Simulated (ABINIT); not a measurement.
**Input and output of a self-consistent single point for CoSn (P6/mmm, 6 atoms in the cell) (ABINIT)**

Level of theory: PBE, PAW (JTH v2.0 PBE PAW) (plane waves; ABINIT).

Input:

```
# CoSn, JTH v2.0 PBE PAW
pp_dirpath "./"
pseudos "Co.GGA_PBE-JTH.xml, Sn.GGA_PBE-JTH.xml"
acell 3*1.0 Angstrom
rprim
         5.2476139808    0.0000000045    0.0000000000
        -2.6238069943    4.5445670144    0.0000000000
         0.0000000000    0.0000000000    4.1888460000
natom 6
ntypat 2
znucl 27 50
typat 1 1 1 2 2 2
xcart
        -2.4791383115    4.2939935061    0.0000000000
         4.9582766157    0.0000000042    0.0000000000
         2.4791383042    4.2939935103    0.0000000000
         4.9582766133    2.8626623430    3.9578858591
        -0.0000000049    5.7253246776    3.9578858591
         0.0000000000    0.0000000000    0.0000000000
ecut 816 eV
pawecutdg 1633 eV
pawxcdev 0
occopt 3
tsmear 0.1 eV
nband 59
kptopt 1
ngkpt 6 6 7
nshiftk 1
shiftk 0 0 0
nstep 80
tolvrs 1.0e-10
prtwf 0
prtden 0
enunit 2
```

Output (repeated stretches shortened):

```
 Symmetries : space group P6/m m m (#191); Bravais hP (primitive hexag.)

 -outvars: echo values of preprocessed input variables --------
            acell      1.8897261329E+00  1.8897261329E+00  1.8897261329E+00 Bohr
             ecut      2.99874495E+01 Hartree
           enunit           2
              ixc     -101130
         kptrlatt        6    0    0      0    6    0      0    0    7
          kptrlen      5.54104023E+01
            natom           6
            nband          59
            ngfft          50      50      40
          ngfftdg          72      72      60
             nkpt          28
            nstep          80
             nsym          24
           ntypat           2
           occopt           3
        pawecutdg      6.00116484E+01 Hartree
         pawxcdev           0
            rprim      5.2476139808E+00  4.5000000000E-09  0.0000000000E+00
                      -2.6238069943E+00  4.5445670144E+00  0.0000000000E+00
                       0.0000000000E+00  0.0000000000E+00  4.1888460000E+00
          spgroup         191
           tolvrs      1.00000000E-10
           tsmear      3.67493254E-03 Hartree
            typat      1  1  1  2  2  2
           useylm           1
             xred     -1.4582749360E-09  4.9999999854E-01  0.0000000000E+00
                       4.9999999854E-01 -1.4619465703E-09  0.0000000000E+00
                       4.9999999854E-01  4.9999999854E-01  0.0000000000E+00
                       6.6666666521E-01  3.3333333187E-01  5.0000000000E-01
                       3.3333333188E-01  6.6666666520E-01  5.0000000000E-01
                      -1.4582749360E-09 -1.4619465703E-09  0.0000000000E+00
            znucl       27.00000   50.00000

== DATASET  1 ==================================================================

 Real(R)+Recip(G) space primitive vectors, cartesian coordinates (Bohr,Bohr^-1):
 R(1)=  9.9165533  0.0000000  0.0000000  G(1)=  0.1008415  0.0582209  0.0000000
 R(2)= -4.9582766  8.5879870  0.0000000  G(2)=  0.0000000  0.1164417  0.0000000
 R(3)=  0.0000000  0.0000000  7.9157718  G(3)=  0.0000000  0.0000000  0.1263301
 Unit cell volume ucvol=  6.7413270E+02 bohr^3
 Angles (23,13,12)=  9.00000000E+01  9.00000000E+01  1.20000000E+02 degrees

 Coarse grid specifications (used for wave-functions):

 getcut: wavevector=  0.0000  0.0000  0.0000  ngfft=  50  50  40
         ecut(hartree)=     29.987   => boxcut(ratio)=   2.04593

 Fine grid specifications (used for densities):

 getcut: wavevector=  0.0000  0.0000  0.0000  ngfft=  72  72  60
         ecut(hartree)=     60.012   => boxcut(ratio)=   2.08204

   1.13948725E+04                                ecore*ucvol(ha*bohr**3)

_setup2: Arith. and geom. avg. npw (full set) are    5287.425    5287.419

--- !BeginCycle
solver: {iscf: 17, nstep: 80, nline: 4, wfoptalg: 10, }
tolerances: {tolvrs: 1.00E-10, }
...

     iter   Etot(hartree)      deltaE(h)  residm     nres2
 ETOT  1  -643.01661123993    -6.430E+02 7.274E+00 1.689E+01
 ETOT  2  -648.41967047840    -5.403E+00 1.508E-01 2.211E+01
 ETOT  3  -648.40504040654     1.463E-02 4.983E-02 6.458E+00
 ETOT  4  -648.40615530793    -1.115E-03 2.026E-02 2.265E+01
 ETOT  5  -648.38888324683     1.727E-02 1.841E-02 1.064E-01
 ETOT  6  -648.38993025693    -1.047E-03 6.426E-03 4.101E-02
   [... 5 lines left out ...]
 ETOT 12  -648.38993454172    -3.871E-09 9.816E-04 8.205E-07
 ETOT 13  -648.38993454176    -3.195E-11 5.180E-04 2.212E-08
 ETOT 14  -648.38993454178    -2.035E-11 4.791E-04 4.905E-10
 ETOT 15  -648.38993454178    -3.752E-12 3.771E-04 4.476E-10
 ETOT 16  -648.38993454178     4.547E-12 3.579E-04 2.803E-11

 At SCF step   16       nres2   =  2.80E-11 < tolvrs=  1.00E-10 =>converged.

 Cartesian components of stress tensor (hartree/bohr^3)
  sigma(1 1)= -1.16435697E-04  sigma(3 2)=  0.00000000E+00
  sigma(2 2)= -1.16435697E-04  sigma(3 1)=  0.00000000E+00
  sigma(3 3)= -1.40682597E-04  sigma(2 1)=  1.58583747E-14

 ----iterations are completed or convergence reached----

 reduced coordinates (array xred) for    6 atoms
      -0.000000001458      0.499999998538      0.000000000000
       0.499999998542     -0.000000001462      0.000000000000
       0.499999998542      0.499999998538      0.000000000000
       0.666666665208      0.333333331871      0.500000000000
       0.333333331875      0.666666665205      0.500000000000
      -0.000000001458     -0.000000001462      0.000000000000
 cartesian forces (eV/Angstrom) at end:
    1     -0.00000000000000     0.00000000000000    -0.00000000000000
    2     -0.00000000000000    -0.00000000000000    -0.00000000000000
    3      0.00000000000000     0.00000000000000    -0.00000000000000
    4      0.00000000000000     0.00000000000000    -0.00000000000000
    5      0.00000000000000     0.00000000000000    -0.00000000000000
    6     -0.00000000000000     0.00000000000000    -0.00000000000000
 frms,max,avg= 7.0822986E-27 2.3915310E-26   0.000E+00  0.000E+00  0.000E+00 e/A
 length scales=  1.889726132886  1.889726132886  1.889726132886 bohr
              =  1.000000000000  1.000000000000  1.000000000000 angstroms
 Fermi (or HOMO) energy (hartree) =   0.37517   Average Vxc (hartree)=  -0.42568
 Eigenvalues (hartree) for nkpt=  28  k points:
 kpt#   1, nband= 59, wtk=  0.00397, kpt=  0.0000  0.0000  0.0000 (reduced coord)
  -3.09647   -3.09595   -3.09595   -1.75154   -1.74920   -1.74865   -1.74865   -1.74855
  -1.74855   -1.74600   -1.74600   -1.74556   -0.41782   -0.41390   -0.41390   -0.41388
  -0.41388   -0.41058   -0.40998   -0.40998   -0.40930   -0.40930   -0.40813   -0.40813
   [... 5 lines left out ...]
      occupation numbers for kpt#   1
   2.00000    2.00000    2.00000    2.00000    2.00000    2.00000    2.00000    2.00000
   2.00000    2.00000    2.00000    2.00000    2.00000    2.00000    2.00000    2.00000
   2.00000    2.00000    2.00000    2.00000    2.00000    2.00000    2.00000    2.00000
   [... 5 lines left out ...]
 prteigrs : prtvol=0 or 1, do not print more k-points.

 Fermi (or HOMO) energy (eV) =  10.20897   Average Vxc (eV)= -11.58341
 Eigenvalues (   eV  ) for nkpt=  28  k points:
 kpt#   1, nband= 59, wtk=  0.00397, kpt=  0.0000  0.0000  0.0000 (reduced coord)
 -84.25923  -84.24518  -84.24518  -47.66195  -47.59813  -47.58313  -47.58313  -47.58049
 -47.58049  -47.51104  -47.51104  -47.49900  -11.36937  -11.26266  -11.26266  -11.26224
 -11.26224  -11.17233  -11.15620  -11.15620  -11.13766  -11.13766  -11.10573  -11.10573
   [... 5 lines left out ...]
 prteigrs : prtvol=0 or 1, do not print more k-points.

--- !EnergyTerms
comment             : Components of total free energy in Hartree
kinetic             :  7.12756964820660E+01
hartree             :  2.16580352711504E+02
xc                  : -3.01935327512734E+01
Ewald energy        : -4.07113144943527E+02
psp_core            :  1.69030111096448E+01
local_psp           : -6.39706593127375E+02
spherical_terms     :  1.23869054581729E+02
internal            : -6.48385155937231E+02
'-kT*entropy'       : -4.77886183300644E-03
total_energy        : -6.48389934799064E+02
total_energy_eV     : -1.76435874067777E+04
...

-Cartesian components of stress tensor (GPa)         [Pressure=  3.6634E+00 GPa]
- sigma(1 1)= -3.42565590E+00  sigma(3 2)=  0.00000000E+00
- sigma(2 2)= -3.42565591E+00  sigma(3 1)=  0.00000000E+00
- sigma(3 3)= -4.13902422E+00  sigma(2 1)=  4.66569414E-10

 Calculation completed.
```

The run converged in 16 iterations.

The starting cell comes from a database of computed structures (which also holds hypothetical and non-ambient phases and stackings), without a prior relaxation at this level. Its lattice was rescaled by a random factor within 2.5 % of one. Spin polarisation is off. With a pressure of about 4 GPa the cell is away from its equilibrium volume at this level.

Cost on one core of a shared machine: roughly 6 min.
